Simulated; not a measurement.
Base system: SiC in the zinc blende structure (space group F-43m, No. 216).

```
CELL_PARAMETERS angstrom
      0.00000     2.18988     2.18988
      2.18988     0.00000     2.18988
      2.18988     2.18988     0.00000
ATOMIC_POSITIONS crystal
  C  0.75000 0.75000 0.75000
  Si 0.00000 0.00000 0.00000
```

Cartesian axes are those of the cell as printed.

Level of theory: PBE, PAW, cutoff 420 eV, no spin-orbit coupling.

Before the change:

The valence-band top at Γ is 0.00, 0.00, 0.00 eV, the valley order is X along ⟨100⟩ 1.37 eV and the smallest direct gap is 4.53 eV.

Now apply this change: tensor shear ε_yz = +3.56 % (engineering shear γ = 0.0712), atoms relaxed at fixed cell.

Problem. What happens to the valence-band top at Γ, stress, valley order and smallest direct gap?

Solution. The valence-band top at Γ (three highest levels, from the VBM) goes from 0.00, 0.00, 0.00 eV to 0.00, -0.41, -0.67 eV; the stress (xx, yy, zz, yz, xz, xy; compression positive) comes out as (-0.05, 1.10, 1.10, -17.11, 0.00, 0.00) GPa; the valley order (the lowest conduction-band minima on the path, energy above the VBM, named in the base's zone) becomes X along [100] 0.78 eV; X along [001] 0.99 eV (base: X along ⟨100⟩ 1.37 eV); the smallest direct gap falls by 0.88 eV (4.53 eV → 3.65 eV).

The cells carry an imposed strain or load. No phonon test of stability was made.
